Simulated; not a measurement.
Starting structure for a constructed model of the (111) surface of fcc Pd, a pseudomorphic layer of Co in the other hollow (bottom of the slab: a bare face, its two planes held).

```yaml
crystal:
  lattice:
    - [2.78861, 0.00000, 0.00000]
    - [-1.39431, 2.41501, 0.00000]
    - [0.00000, 0.00000, 30.00000]
  atoms:
    - { symbol: Pd, position: [0.33333, 0.66667, 0.27269] }
    - { symbol: Pd, position: [0.66667, 0.33333, 0.34859] }
    - { symbol: Pd, position: [0.00000, 0.00000, 0.42448] }
    - { symbol: Pd, position: [0.33333, 0.66667, 0.50038] }
    - { symbol: Pd, position: [0.66667, 0.33333, 0.57628] }
    - { symbol: Pd, position: [0.00000, 0.00000, 0.65217] }
    - { symbol: Co, position: [0.66667, 0.33333, 0.72731] }
```

These are PBE (plane waves to 420 eV, PAW) values and carry that method's errors.

Model: 7-atom slab, 13.6 Å thick at the start, 15x15x1 mesh, Fermi-Dirac 0.1 eV, dipole correction, 2 atoms held, the rest relaxed; symmetry of the start imposed; spin-polarised, no spin-orbit, no U. Held atoms (counted from 1): 1, 2.

Task: Which atoms move most when this structure relaxes, how far, and what energy is gained?

Result: the energy falls by 0.15 eV. The run ends with a moment of 2.7 μB a cell. In PBE it lies 0.03 eV a 1x1 cell over the lowest computed structure of the same composition (a pseudomorphic layer of Co in the host's stacking). Moves over a fifth of the largest (Å, atoms counted from 1):

```json
[
 {"atom": "Co7", "Δx": "0.00", "Δy": "0.00", "Δz": "-0.21"},
 {"atom": "Pd6", "Δx": "0.00", "Δy": "0.00", "Δz": "0.05"}
]
```

Path of the relaxation:

```csv
step,E − E_final (eV),largest force component (eV/Å)
1,0.153,1.091
2,0.003,0.217
3,0.000,0.026
4,0.000,0.003
```
